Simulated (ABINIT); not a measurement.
**Input and output of a self-consistent single point for AgGaS2 (I-42d, 8 atoms in the cell) (ABINIT)**

Computed with PBE, norm-conserving pseudopotentials (PseudoDojo nc-sr-05 PBE standard) (plane waves; ABINIT 10.0.3).

This input was run:

```
# AgGaS2, PseudoDojo nc-sr-05 PBE standard
pp_dirpath "./"
pseudos "Ga.upf, Ag.upf, S.upf"
acell 12.6820019264 12.6820019264 12.6820019264
rprim
        -0.4386285824    0.4386285824    0.7843531943
         0.4386285824   -0.4386285824    0.7843531943
         0.4386285824    0.4386285824   -0.7843531943
natom 8
ntypat 3
znucl 31 47 16
typat 1 1 2 2 3 3 3 3
xred
         0.5000000000    0.5000000000    0.0000000000
         0.2500000000    0.7500000000    0.5000000000
         0.0000000000    0.0000000000    0.0000000000
         0.7500000000    0.2500000000    0.5000000000
         0.8750000000    0.8350000000    0.4600000000
         0.1650000000    0.6250000000    0.0400000000
         0.3750000000    0.4150000000    0.5400000000
         0.5850000000    0.1250000000    0.9600000000
ecut 82 Ry
occopt 3
tsmear 0.02 eV
nband 55
kptopt 1
ngkpt 4 4 4
nshiftk 1
shiftk 0 0 0
nstep 60
tolvrs 1.0e-11
prtwf 0
prtden 0
```

Log, with long lists cut:

```
 Symmetries : space group I-4 2 d (#122); Bravais tI (body-center tetrag.)

 -outvars: echo values of preprocessed input variables --------
            acell      1.2682001926E+01  1.2682001926E+01  1.2682001926E+01 Bohr
             ecut      4.10000000E+01 Hartree
              ixc     -101130
         kptrlatt        4    0    0      0    4    0      0    0    4
          kptrlen      4.45015082E+01
            natom           8
            nband          55
            ngfft          75      75      75
             nkpt          13
            nstep          60
             nsym           8
           ntypat           3
           occopt           3
            rprim     -4.3862858240E-01  4.3862858240E-01  7.8435319430E-01
                       4.3862858240E-01 -4.3862858240E-01  7.8435319430E-01
                       4.3862858240E-01  4.3862858240E-01 -7.8435319430E-01
          spgroup         122
           tolvrs      1.00000000E-11
           tsmear      7.34986508E-04 Hartree
            typat      1  1  2  2  3  3  3  3
             xred      5.0000000000E-01  5.0000000000E-01  0.0000000000E+00
                       2.5000000000E-01  7.5000000000E-01  5.0000000000E-01
                       0.0000000000E+00  0.0000000000E+00  0.0000000000E+00
                       7.5000000000E-01  2.5000000000E-01  5.0000000000E-01
                       8.7500000000E-01  8.3500000000E-01  4.6000000000E-01
                       1.6500000000E-01  6.2500000000E-01  4.0000000000E-02
                       3.7500000000E-01  4.1500000000E-01  5.4000000000E-01
                       5.8500000000E-01  1.2500000000E-01  9.6000000000E-01
            znucl       31.00000   47.00000   16.00000

== DATASET  1 ==================================================================

 Real(R)+Recip(G) space primitive vectors, cartesian coordinates (Bohr,Bohr^-1):
 R(1)= -5.5626885  5.5626885  9.9471687  G(1)=  0.0000000  0.0898846  0.0502656
 R(2)=  5.5626885 -5.5626885  9.9471687  G(2)=  0.0898846  0.0000000  0.0502656
 R(3)=  5.5626885  5.5626885 -9.9471687  G(3)=  0.0898846  0.0898846  0.0000000
 Unit cell volume ucvol=  1.2312010E+03 bohr^3
 Angles (23,13,12)=  1.27967176E+02  1.27967176E+02  7.66782077E+01 degrees

 getcut: wavevector=  0.0000  0.0000  0.0000  ngfft=  75  75  75
         ecut(hartree)=     41.000   => boxcut(ratio)=   2.02453

12 -101130 2 -1 1902                          pspcod,pspxc,lmax,lloc,mmax
     nproj     2     2     2

12 -101130 2 -1 1538                          pspcod,pspxc,lmax,lloc,mmax
     nproj     2     2     2

12 -101130 2 -1 1148                          pspcod,pspxc,lmax,lloc,mmax
     nproj     2     2     2

   1.23790222E+04                                ecore*ucvol(ha*bohr**3)

_setup2: Arith. and geom. avg. npw (full set) are   15439.234   15439.224

--- !BeginCycle
solver: {iscf: 7, nstep: 60, nline: 4, wfoptalg: 0, }
tolerances: {tolvrs: 1.00E-11, }
...

     iter   Etot(hartree)      deltaE(h)  residm     vres2
 ETOT  1  -500.27037123234    -5.003E+02 2.904E-01 1.591E+04
 ETOT  2  -504.97909625945    -4.709E+00 4.129E-02 2.233E+04
 ETOT  3  -506.90402918497    -1.925E+00 1.786E-02 2.836E+03
 ETOT  4  -507.04565523922    -1.416E-01 5.295E-03 1.232E+03
 ETOT  5  -507.12454466887    -7.889E-02 1.415E-03 2.712E+02
 ETOT  6  -507.14536845934    -2.082E-02 1.541E-03 2.157E+01
   [... 5 lines left out ...]
 ETOT 12  -507.14714127032    -7.219E-11 2.289E-04 2.507E-08
 ETOT 13  -507.14714127034    -1.916E-11 2.378E-04 5.348E-09
 ETOT 14  -507.14714127034     2.842E-13 1.711E-04 1.375E-10
 ETOT 15  -507.14714127034    -3.013E-12 9.300E-05 2.021E-11
 ETOT 16  -507.14714127033     1.234E-11 1.203E-04 2.821E-12

 At SCF step   16       vres2   =  2.82E-12 < tolvrs=  1.00E-11 =>converged.

 Cartesian components of stress tensor (hartree/bohr^3)
  sigma(1 1)=  6.33995666E-05  sigma(3 2)=  0.00000000E+00
  sigma(2 2)=  6.33995666E-05  sigma(3 1)=  0.00000000E+00
  sigma(3 3)=  3.92609933E-05  sigma(2 1)=  0.00000000E+00

 ----iterations are completed or convergence reached----

 reduced coordinates (array xred) for    8 atoms
       0.500000000000      0.500000000000      0.000000000000
       0.250000000000      0.750000000000      0.500000000000
       0.000000000000      0.000000000000      0.000000000000
       0.750000000000      0.250000000000      0.500000000000
       0.875000000000      0.835000000000      0.460000000000
       0.165000000000      0.625000000000      0.040000000000
       0.375000000000      0.415000000000      0.540000000000
       0.585000000000      0.125000000000      0.960000000000
 cartesian forces (eV/Angstrom) at end:
    1      0.00000000000000     0.00000000000000     0.00000000000000
    2      0.00000000000000    -0.00000000000000     0.00000000000000
    3     -0.00000000000000     0.00000000000000    -0.00000000000000
    4      0.00000000000000     0.00000000000000     0.00000000000000
    5      0.07962437447570    -0.00000000000000    -0.00000000000000
    6     -0.00000000000000    -0.07962437447570    -0.00000000000000
    7     -0.07962437447570    -0.00000000000000     0.00000000000000
    8     -0.00000000000000     0.07962437447570    -0.00000000000000
 frms,max,avg= 3.2506515E-02 7.9624374E-02   0.000E+00  0.000E+00  0.000E+00 e/A
 length scales= 12.682001926400 12.682001926400 12.682001926400 bohr
              =  6.711026378745  6.711026378745  6.711026378745 angstroms
 Fermi (or HOMO) energy (hartree) =   0.14781   Average Vxc (hartree)=  -0.34985
 Eigenvalues (hartree) for nkpt=  13  k points:
 kpt#   1, nband= 55, wtk=  0.01563, kpt=  0.0000  0.0000  0.0000 (reduced coord)
  -3.18418   -3.18418   -1.84392   -1.84388   -1.84259   -1.84259   -1.84257   -1.84257
  -0.41479   -0.41455   -0.41455   -0.40918   -0.40854   -0.40854   -0.40664   -0.40626
  -0.40614   -0.40567   -0.36077   -0.30502   -0.30502   -0.30212   -0.13059   -0.04838
  -0.02303   -0.02037   -0.01548   -0.01548   -0.00168    0.00472    0.00472    0.01245
   0.02428    0.02428    0.03283    0.03713    0.05240    0.05566    0.07139    0.07139
   0.07675    0.12107    0.12107    0.13153    0.16404    0.23959    0.25557    0.29615
   0.31517    0.31517    0.33122    0.33922    0.34089    0.34089    0.42789
      occupation numbers for kpt#   1
   2.00000    2.00000    2.00000    2.00000    2.00000    2.00000    2.00000    2.00000
   2.00000    2.00000    2.00000    2.00000    2.00000    2.00000    2.00000    2.00000
   2.00000    2.00000    2.00000    2.00000    2.00000    2.00000    2.00000    2.00000
   2.00000    2.00000    2.00000    2.00000    2.00000    2.00000    2.00000    2.00000
   2.00000    2.00000    2.00000    2.00000    2.00000    2.00000    2.00000    2.00000
   2.00000    2.00000    2.00000    2.00000    0.00000    0.00000    0.00000    0.00000
   0.00000    0.00000    0.00000    0.00000    0.00000    0.00000    0.00000
 prteigrs : prtvol=0 or 1, do not print more k-points.

--- !EnergyTerms
comment             : Components of total free energy in Hartree
kinetic             :  2.47439878162241E+02
hartree             :  1.65532822303407E+02
xc                  : -1.00761203499937E+02
Ewald energy        : -2.84323285458578E+02
psp_core            :  1.00544282478020E+01
local_psp           : -4.70406662969528E+02
non_local_psp       : -7.46831180557358E+01
internal            : -5.07147141270328E+02
'-kT*entropy'       : -2.69330128349461E-13
total_energy        : -5.07147141270328E+02
total_energy_eV     : -1.38001755346086E+04
band_energy         : -4.44595370074130E+01
...

-Cartesian components of stress tensor (GPa)         [Pressure= -1.6286E+00 GPa]
- sigma(1 1)=  1.86527933E+00  sigma(3 2)=  0.00000000E+00
- sigma(2 2)=  1.86527933E+00  sigma(3 1)=  0.00000000E+00
- sigma(3 3)=  1.15509811E+00  sigma(2 1)=  0.00000000E+00

 Calculation completed.
```

The run converged in 16 iterations.

The starting cell has typed, rounded lattice constants, without a prior relaxation at this level. Its lattice was rescaled by a random factor within 2.5 % of one.

Cost on one core of a shared machine: roughly 10 min.
